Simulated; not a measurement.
Start from BN in the h-BN type structure (space group P6_3/mmc, No. 194; a = 2.506 Å, c = 6.614 Å; layered, stacked along the Cartesian z axis). Axes: x lies along a and z along c of the hexagonal cell.

The values are results of PBE-D3(BJ), PAW, 420 eV (without spin-orbit coupling), not measurements.

Base values:

Pressure: 0.00 GPa
Band gap: 4.24 eV
Smallest direct gap: 4.64 eV
Gap character: indirect, k = (0.267, 1/3, 0) in the run's primitive reciprocal basis → M

Modification: tensile biaxial strain of 0.69 % in the plane normal to [001], as in epitaxy on a mismatched substrate; the out-of-plane cell vector and the atoms relax.

Problem. Predict the new pressure.

Solution. The pressure (mean of the normal stresses, compression positive) goes from zero to -4.79 GPa.

Problem. Estimate the effect on the band gap.

Solution. The band gap falls by 0.04 eV (4.24 eV → 4.20 eV).

Problem. What happens to the smallest direct gap?

Solution. The smallest direct gap drops by 0.053 eV (4.64 eV → 4.58 eV).

Problem. How does this affect the gap character?

Solution. The gap character doesn't change: the gap stays indirect, from the same k-point as before to M.

No phonon test of stability was made.
